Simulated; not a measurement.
The parent structure is a 16-atom supercell of NaCl in the rock salt structure (space group Fm-3m, No. 225) at its relaxed geometry.

```yaml
crystal:
  lattice:
    - [0.00000, 5.60772, 5.60772]
    - [5.60772, 0.00000, 5.60772]
    - [5.60772, 5.60772, 0.00000]
  atoms:
    - { symbol: Cl, position: [0.00000, 0.00000, 0.00000] }
    - { symbol: Cl, position: [0.00000, 0.00000, 0.50000] }
    - { symbol: Cl, position: [0.00000, 0.50000, 0.00000] }
    - { symbol: Cl, position: [0.00000, 0.50000, 0.50000] }
    - { symbol: Cl, position: [0.50000, 0.00000, 0.00000] }
    - { symbol: Cl, position: [0.50000, 0.00000, 0.50000] }
    - { symbol: Cl, position: [0.50000, 0.50000, 0.00000] }
    - { symbol: Cl, position: [0.50000, 0.50000, 0.50000] }
    - { symbol: Na, position: [0.25000, 0.25000, 0.25000] }
    - { symbol: Na, position: [0.25000, 0.25000, 0.75000] }
    - { symbol: Na, position: [0.25000, 0.75000, 0.25000] }
    - { symbol: Na, position: [0.25000, 0.75000, 0.75000] }
    - { symbol: Na, position: [0.75000, 0.25000, 0.25000] }
    - { symbol: Na, position: [0.75000, 0.25000, 0.75000] }
    - { symbol: Na, position: [0.75000, 0.75000, 0.25000] }
    - { symbol: Na, position: [0.75000, 0.75000, 0.75000] }
```

Computed with r2SCAN (PAW, without spin-orbit coupling).

Before the change:

```
Property    Value
--------  -------
Pressure  0.0 GPa
```

Perturbation: one Na atom is replaced by Cl, atoms relaxed at fixed cell in a spin-triplet state, starting from a slightly rattled geometry.

Tabulated Pauling electronegativity and covalent radius: Na 0.93, 1.66 Å; Cl 3.16, 1.02 Å.

What does the calculation give for the largest displacement of a host atom from its site in the perfect cell after the change?

The largest displacement of a host atom from its site in the perfect cell is 0.31 Å.

What does the calculation give for the pressure after the change?

The pressure goes from zero to 1.3 GPa.

Predict the new shift of the substituted atom off its lattice site.

The shift of the substituted atom off its lattice site comes out as 0.17 Å.

The cell is small, so the values are those of an ordered compound at a high defect concentration; dilute-limit values will differ. The defect cell is spin-polarised and ends with 2.0 μB, a triplet reached from the starting moments. A closed-shell singlet, in which the added Cl bonds to neighbouring Cl, may well lie lower and would have other displacements and another pressure.
